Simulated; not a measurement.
We consider antifluorite Na2O, described by B3LYP (VWN-RPA form) (PAW).

Settings: plane-wave cutoff 460 eV, 8×8×8 k mesh, Fermi–Dirac smearing 0.01 eV, scalar-relativistic PAW data made under PBE.

The cell has the measured lattice: a = 5.550 Å, b = 5.550 Å, c = 5.550 Å, α = 90.00°, β = 90.00°, γ = 90.00°.

Q: Give the computed band gap.

A: 
- band gap = 3.81 eV (on the SCF k mesh) (direct)

Note: cell and atoms aren't relaxed at this level (pressure -0.6 GPa).

Computed values are for the static lattice.
